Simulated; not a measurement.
Si under load (space group I4_1/amd), r2SCAN with spin-orbit coupling, rigid bands. Condition of this run: biaxial stress xx = yy = -2 GPa (compression positive) (the target of the relaxation). Band gap 0.58 eV, N_c = 1.02e19 cm⁻³ and N_v = 4.70e18 cm⁻³ at 300 K, conductivity masses along y (a = (0.00, 2.75, 2.70) Å; b = (2.75, 0.00, 2.70) Å; c = (2.75, 2.75, 0.00) Å) of 0.210 mₑ (electrons) and 0.325 mₑ (holes). Take k_BT = 0.02585 eV.

Problem. What built-in voltage has an abrupt junction with N_A = 1e17 and N_D = 1e17 cm⁻³, all dopants ionised?

Solution. V_bi = E_g/e − (k_BT/e) ln(N_c N_v/(N_A N_D)) = 0.58 − 0.02585 × 8.48 = 0.36 V, for the computed gap.

Problem. A film of it is 8 nm thick, with its normal along the direction named. Estimate the confinement energies in an infinite well.

Solution. ħ²π²/(2m t²) = 0.376 eV·nm²/(m/mₑ × t²) gives 28.0 meV for electrons and 18.1 meV for holes, so the gap would widen to about 0.63 eV. Finite barriers and nonparabolic bands lower this, and with several valleys or bands the heaviest mass along the normal sets the lowest level, not this average.

Problem. What thermal injection velocity √(2k_BT/πm) limits a ballistic channel along the direction named?

Solution. 1.17e7 cm/s for electrons and 9.44e6 cm/s for holes, a ratio of √(m_h/m_e) = 1.24, for dilute carriers.

Rigid bands with the computed gap; masses take one relaxation time for all states.
